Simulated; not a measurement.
Data:

```
Al
1.0
    0.02304     2.02062     2.02062
    2.02062     0.02304     2.02062
    2.04366     2.04366     0.00000
Al
1
Direct
  0.00000   0.00000   0.00000
```

No spin polarisation.

All numbers come from DFT with PBE, PAW potentials and a 420 eV plane-wave cutoff, scalar-relativistic without spin-orbit coupling. Settings: 28×28×28 k-points, 0.1 eV Fermi–Dirac smearing.

### Question
Predict the band gap.

### Answer
Zero.

### Question
Predict the space group.

### Answer
Immm (No. 71).

### Question
Estimate the stress (xx, yy, zz, yz, xz, xy; compression positive).

### Answer
(0.0, 0.0, 0.1, 0.0, 0.0, -0.7) GPa.

The cells carry an imposed strain or load. Stability against distortions was not tested. The cell was made from Al in the fcc (Cu type) structure (space group Fm-3m, No. 225) by this change: tensor shear ε_xy = +1.14 %.
